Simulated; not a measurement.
## Effective masses and thermopower of CaO under load (space group R-3m)

Data:

```
CELL_PARAMETERS angstrom
     -0.02326     2.38225     2.38225
      2.38225    -0.02326     2.38225
      2.38225     2.38225    -0.02326
ATOMIC_POSITIONS crystal
  Ca 0.00000 0.00000 0.00000
  O  0.50000 0.50000 0.50000
```

Calculation: PBE, rigid bands (plane waves, PAW, scalar-relativistic). Condition of this run: biaxial stress in (111) of -2.2 GPa (compression positive) (the target of the relaxation). Geometry: cell and atoms relaxed with PBEsol, then loaded as said.

| Item | Value |
|---|---|
| band gap | 3.62 eV |
| electron conductivity mass (300 K, dilute) | 0.57 mₑ |
| hole conductivity mass (300 K, dilute) | 1.49 mₑ |
| effective density of states N_c (300 K) | 3.9e19 cm⁻³ |
| effective density of states N_v (300 K) | 6.3e19 cm⁻³ |
| density-of-states mass, electrons | 1.34 mₑ |
| density-of-states mass, holes | 1.84 mₑ |
| Seebeck coefficient, n-type 1e19 cm⁻³, 300 K | -335 μV/K |
| best n-type power factor at 300 K for τ = 10 fs (best axis; densities from 1e16 to 1e21 cm⁻³ tried, whether or not they can be reached) | 11.3 μW/(cm·K²) at 1e20 cm⁻³ |
| Seebeck coefficient, p-type 1e19 cm⁻³, 300 K | 429 μV/K |

Rigid bands; masses and Seebeck coefficients take one relaxation time τ for all states and one kind of carrier; polarons and phonon drag are left out. Spin-orbit coupling is left out; where it splits the top of the valence band, N_v and the p-type Seebeck coefficient come out somewhat high without it. Geometry: cell and atoms relaxed with PBEsol.
